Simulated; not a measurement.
**A computed series for SiO2: element substitutions**

Take SiO2 (space group P4_12_12, No. 92) as the base.

```xyz
12
Lattice="5.0298 0.0000 0.0000 0.0000 5.0298 0.0000 0.0000 0.0000 7.0120" Properties=species:S:1:pos:R:3 pbc="T T T"
Si     1.4979     1.4979     0.0000
Si     4.0128     1.0170     5.2590
Si     1.0170     4.0128     1.7530
Si     3.5319     3.5319     3.5060
O      1.2056     0.5098     1.2485
O      3.7205     2.0051     4.0105
O      1.3093     3.0246     0.5045
O      3.8242     4.5200     4.7545
O      4.5200     3.8242     2.2575
O      2.0051     3.7205     3.0015
O      3.0246     1.3093     6.5075
O      0.5098     1.2056     5.7635
```

Each row replaces one element on all its sites; cell and atoms are relaxed.

The values are results of PBEsol (PAW, no spin-orbit coupling), not measurements.

| change | band gap | c/a ratio | shortest interatomic distance |
|---|---|---|---|
| base | 5.57 eV | 1.394 | 3.059 bohr |
| O → S | 2.10 eV | 1.391 | 4.010 bohr |
| Si → Cr | ___ | ___ | ___ |
| Si → Te | 2.87 eV | 1.544 | 3.612 bohr |

Complete the table.


- Si → Cr, band gap: zero
- Si → Cr, c/a ratio: 1.361
- Si → Cr, shortest interatomic distance: 3.304 bohr

With Te present, leaving out spin-orbit coupling can change the band edges. Whether these cells are dynamically stable was not tested. As relaxed here, SiS2 and CrO2 are hypothetical phases, not in the database extracts checked. No Hubbard U is applied and CrO2 is ferromagnetic here. Its cell, with four Cr atoms, could also hold antiferromagnetic order, which isn't compared here and could change the gap and the structure.
